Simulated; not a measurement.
## CsPbBr3: response to strain

Base system: CsPbBr3 in the cubic perovskite structure (space group Pm-3m, No. 221; a = 6.0028 Å).

Strains are applied to the cell and any free atomic positions relax.

Method: PBE (plane waves to 420 eV, PAW, spin-orbit coupling left out).

```json
[
 {"isotropic strain (%)": "-3", "band gap (eV)": "1.42"},
 {"isotropic strain (%)": "-2.4", "band gap (eV)": "?"},
 {"isotropic strain (%)": "-1.8", "band gap (eV)": "1.58"},
 {"isotropic strain (%)": "-1.2", "band gap (eV)": "1.65"},
 {"isotropic strain (%)": "-0.6", "band gap (eV)": "1.72"},
 {"isotropic strain (%)": "0", "band gap (eV)": "1.78"}
]
```

Problem. Fit E_g = E₀ + Dε (ε in %) to the rows shown and predict the withheld row.

Solution. Least squares on the printed values gives E₀ = 1.79 eV, D = 120 meV per % of strain (largest residual 0.01 eV); this predicts 1.50 eV, and the run gives 1.50 eV, in agreement.

With Pb present, leaving out spin-orbit coupling can change the band edges. No phonon test of stability was made. Many cubic perovskites are stable only at high temperature; tilts and polar distortions were not tested. This is not the structure that CsPbBr3 has at room temperature and ambient pressure.

The program is a first-principles code.
